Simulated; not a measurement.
Consider the energy of configuration A over configuration B. The value is E(A) − E(B).

Cell A: an amorphous model of composition Al48O74, 3.24 g/cm³, lattice held at the given values, so it may be under stress; spin state with PBE: run without spin, k-point mesh 2×2×2.
```xyz
122
Lattice="10.8288 0.0000 0.0000 0.0000 10.8288 0.0000 0.0000 0.0000 10.8288" Properties=species:S:1:pos:R:3 pbc="T T T"
O      6.3644     8.1684     9.3232
O      1.6285     0.7846     1.7590
O      0.5899     3.2196     3.8619
O      4.9867     5.5697     9.5347
O     10.2019     4.8370     9.9060
Al     8.0614     6.6621     7.1531
Al     6.7619     5.2427     4.8796
O      6.9891    10.3871     4.9378
O      8.0364     8.5157     7.1920
Al     1.9011     8.9429     1.6722
O      6.2845     5.4173     3.1690
O      5.1680     5.3647     5.6735
Al     4.2451     2.4040     8.9088
O      0.9370     0.3300     8.5660
Al     1.4384     1.9986     8.0137
O     10.7165     0.3328     3.9608
Al     6.7631     2.9196    10.4196
O      5.7342     1.6244     9.6339
O      4.0968     1.5220     1.7158
Al     5.2755     2.6438     2.4594
Al     7.6924     7.8446     1.4479
Al     4.0568     6.7433     5.7197
Al    10.0291     1.9010    10.6116
Al    10.6991     7.0596     1.9342
Al     2.6153     8.9524     6.3122
O      1.3997     3.8106     8.1976
O      1.3401     1.6811     6.2605
O      3.5874     9.9285     1.3584
Al     8.2485     2.0605     2.0748
O      6.6814     1.7155     2.9614
Al    10.7775     9.9567     7.6172
O      7.0414     6.3757     0.6032
O      2.4678     5.2448     3.6475
Al     9.0470     1.6995     7.1633
O      9.3515     8.8307     4.6979
Al     2.9652     0.2568     3.0021
Al    10.1617     4.0313     2.7658
O      2.0559     9.5585     3.4565
O      9.0897     5.0171     7.1997
O      0.1965     5.2548     1.8792
Al     6.6872     6.2902     9.5929
Al     6.7862    10.6272     2.9947
Al     2.2520    10.2533     9.5251
Al     8.0139    10.7371     0.3462
O     10.0047     0.1682     0.1759
Al     1.3719     6.2595     4.6092
O      4.4723     7.1404     3.9421
O      7.8352     6.6165     5.3430
O      6.6787     8.7269     2.6239
O      0.8392     9.4092     6.1501
Al    10.3122     6.6663     9.4785
O      6.0147     3.6015     1.0562
Al     9.0055     4.2062     8.7874
Al     3.8383     4.9884    10.6882
Al    10.4545     9.1950    10.8360
O      9.5547     5.1191     4.2002
O      0.9270     2.4476    10.3557
O      0.1797     7.3422     3.9197
O      9.3974     0.0018     6.8076
O     10.4234     7.3968     0.2048
Al     9.1874     7.0337     4.2102
Al     4.9905     5.1882     7.6699
O      7.4485     4.2924     9.6021
Al    11.1276     9.3353     4.2661
O     10.0601     9.0195     8.9774
O     10.0925     2.1916     1.7741
O      4.5491     8.2092     6.5572
O      8.4173     3.8860     2.1656
O      4.3071     3.6512     3.4890
O      2.2062     3.5270     1.7021
Al     2.0245     5.4599     1.6366
O      9.5756     2.4372     8.7461
O      2.0904     5.3801    10.5919
O      2.3798     7.3631     5.5213
Al     2.4336     2.0773     0.6682
Al     2.4304     3.3449     3.4453
O      4.9718     1.5777     5.6719
O      2.6972     1.6534     4.1528
Al     9.9571     4.4012     5.7465
O      3.5881     3.2504    10.2871
O      3.7214     8.9812     9.0713
O      1.4411     9.3616    10.7681
O      4.8499    10.2939     3.6366
O      9.8002     2.6084     5.8547
Al     8.3295     9.6483     5.8436
Al     5.2638    10.6082     5.5527
O      5.1798     3.4255     7.7244
Al     1.6290     5.4645     7.4261
Al     3.1333     1.3347     5.9345
Al     4.4116     5.4581     3.2018
Al     0.3079     1.7874     4.8588
O      6.5165     6.0835     7.7363
O      3.9449     5.6180     1.4958
O      7.3004     1.7725     7.3043
Al     1.0233     4.1969     9.9058
Al     6.6278     0.5924     8.4190
O      8.1107     1.9063     0.1878
O      7.2110     3.6650     5.3781
Al     7.1031     4.9646     1.6976
O      8.9066     7.0648     2.4493
O     10.8026     9.2926     1.9957
O      6.2739    -0.0958     0.9333
O      8.5439     6.8379     9.0230
O      3.2842     0.7316    10.2145
Al     8.1625     8.7591     9.0791
Al     5.2458     8.7236     8.0788
O      3.1890     1.6800     7.7599
O      5.7011    10.3414     7.4290
O      8.4718     0.1948     2.2182
Al     4.9576     8.5591     3.0598
O      0.7738     5.1605     5.8858
O      3.3527     5.7378     7.2561
Al     6.1161     2.7470     6.3160
Al    10.6333     0.3630     2.1010
Al     4.6643     0.3298     0.4871
O      1.6836     7.2180     1.8551
O      8.3989     8.9422     0.2389
O      7.8039    10.5772     9.3289
O      3.4495    10.4222     5.8312
O      0.6863     6.6105     8.2706
O      2.5147     9.0520     8.1608
O      3.9960     8.5105     1.5326
```

Cell B: an amorphous model of composition Al48O74, 3.24 g/cm³, lattice held at the given values, so it may be under stress; spin state with PBE: parallel moments, net moment 2.0 μB a cell, k-point mesh 2×2×2.
```xyz
122
Lattice="10.8288 0.0000 0.0000 0.0000 10.8288 0.0000 0.0000 0.0000 10.8288" Properties=species:S:1:pos:R:3 pbc="T T T"
O      6.3399     8.0948     9.1668
O      1.6356     0.6130     1.8162
O      0.5905     3.2539     3.8764
O      5.0488     5.4125     9.5862
O     10.2766     4.8068     9.9023
Al     8.0650     6.6211     7.1297
Al     6.7106     5.2575     4.8562
O      6.9735    10.4212     4.9743
O      8.1370     8.4599     7.1650
Al     1.8397     9.1038     1.6854
O      6.3120     5.4653     3.1333
O      5.0081     5.4904     5.3390
Al     4.2914     2.4603     8.8794
O      1.0410     0.1402     8.5020
Al     1.4273     1.9636     8.1564
O     10.6119     0.4098     3.9472
Al     6.7894     2.9305    10.4173
O      5.7985     1.7628     9.5281
O      4.0683     1.4101     1.8676
Al     5.2698     2.6097     2.4736
Al     7.6595     7.8423     1.4426
Al     4.1730     7.0171     5.6406
Al    10.0316     1.8731    10.5780
Al    10.7314     7.1050     1.9454
Al     2.2391     9.1851     5.4827
O      1.5399     3.8589     8.2199
O      1.3108     1.6958     6.3731
O      3.6404     9.6132     1.7405
Al     8.2628     2.0709     2.0529
O      6.7052     1.7152     2.9649
Al    10.7250     9.9242     7.5806
O      7.0778     6.3533     0.5712
O      2.4451     5.2532     3.6299
Al     9.0495     1.7227     7.1030
O      9.1526     8.8314     4.5651
Al     3.0168     0.2758     3.1164
Al    10.1939     4.0744     2.7650
O      1.9756     9.6202     3.7359
O      9.1503     5.0072     7.1832
O      0.2510     5.3129     1.8970
Al     6.7374     6.2296     9.5519
Al     6.8303    10.6518     3.1155
Al     2.3754    10.1469     9.4779
Al     7.9525    10.7178     0.3358
O     10.0175     0.1429     0.1829
Al     1.4017     6.3047     4.6126
O      4.3504     7.3085     3.7379
O      7.8248     6.5751     5.3313
O      6.5848     8.7975     2.5410
O      0.5809     9.3861     6.0166
Al    10.3286     6.6487     9.4929
O      6.0220     3.5780     1.0656
Al     9.0693     4.1929     8.7707
Al     3.8967     4.8635    10.7886
Al    10.4487     9.2052    10.7270
O      9.6019     5.1335     4.2075
O      0.9743     2.3466    10.2379
O      0.1478     7.3666     3.9458
O      9.3465     0.0066     6.8102
O     10.4481     7.4273     0.2117
Al     9.1470     6.9951     4.1863
Al     4.9475     5.2130     7.7405
O      7.5230     4.2872     9.6071
Al    -0.0075     9.3835     4.1192
O     10.0265     8.9946     8.9500
O     10.1291     2.2027     1.7050
O      5.0353     8.3903     6.2960
O      8.4503     3.8931     2.1582
O      4.2905     3.6057     3.5024
O      2.1628     3.4134     1.6975
Al     2.0816     5.5200     1.6832
O      9.6388     2.4118     8.7099
O      2.1589     5.3451    10.6536
O      2.4359     7.4483     5.4882
Al     2.4672     1.9572     0.6843
Al     2.4333     3.3436     3.4454
O      4.9195     1.4696     5.7318
O      2.5812     1.6459     4.2555
Al    10.0662     4.4163     5.7423
O      3.5933     3.1533    10.3309
O      3.5405     9.1321     8.7387
O      1.4307     9.3747    10.7603
O      4.7931    10.3323     3.7818
O      9.8223     2.6367     5.8221
Al     8.2820     9.6346     5.8524
Al     5.2135    10.3992     5.6814
O      5.0420     3.4690     7.5763
Al     1.7319     5.5501     7.4709
Al     3.1200     1.3146     6.0662
Al     4.4393     5.4756     3.3462
Al     0.3867     1.8000     4.8760
O      6.5254     5.9554     7.6614
O      3.9651     5.5064     1.5863
O      7.3157     1.8355     7.2828
Al     1.1119     4.1714     9.9254
Al     6.6655     0.6548     8.4290
O      8.1272     1.8947     0.1733
O      7.0840     3.6656     5.3291
Al     7.1118     4.9589     1.6864
O      8.9066     7.0760     2.4228
O     -0.0223     9.3172     2.1264
O      6.2158    10.7681     0.8674
O      8.5504     6.7884     9.0142
O      3.2779     0.5780    10.4113
Al     8.1099     8.7391     9.0354
Al     5.0965     8.8188     8.0548
O      3.1721     1.6088     7.9021
O      5.7278    10.4087     7.4965
O      8.4650     0.1956     2.2004
Al     4.8259     8.7338     2.8956
O      0.8569     5.2265     5.9261
O      3.4496     5.9833     7.2828
Al     6.0592     2.6870     6.2704
Al    10.5947     0.4051     2.0880
Al     4.5167     0.0539     0.7318
O      1.7541     7.3357     1.8938
O      8.3661     8.9277     0.2200
O      7.8120    10.5714     9.3223
O      3.3456    10.3819     6.0090
O      0.7522     6.6628     8.3294
O      4.8398     7.8810    11.2756
O      3.7996     7.5823    10.7034
```

Computed with an electronic-structure code (plane waves, PAW), the program's default PAW set, cutoff 420 eV, 500 eV for r2SCAN. The structures are at rest with PBE+D3(BJ), within the held lattices; other levels are single points on them. Neutral cells; Fermi-Dirac smearing of at most 0.05 eV in the solids, energies taken to zero width. The lattices are those relaxed with PBE+D3(BJ) or held as stated, so at other levels the solids can be strained, which adds to the spread. A dispersion term (D3(BJ), or D4 for r2SCAN) was computed beside these levels and is taken off wherever the name lacks it. The PAW files were made for PBE and serve at the other functionals too. Space groups of crystals are read within 0.01 Å. Static lattices, no vibrational contributions. Cells are local rest points, mostly with their start's symmetry. Spin states are those reached from the starting moments, not proven ground states. No correction for cell size.

### Question
Predict the value from PBE.

### Answer
1.38 eV for A less B, so B lies lower.

### Question
How does the value move with the functional?

### Answer
```
Method      value (eV)  less PBE
----------  ----------  --------
PBE+D3(BJ)        1.44      0.06
r2SCAN            1.49      0.11
r2SCAN+D4         1.50      0.12
```

The levels shown span 0.12 eV, from PBE (1.38) to r2SCAN+D4 (1.50).

The program is an electronic-structure code.
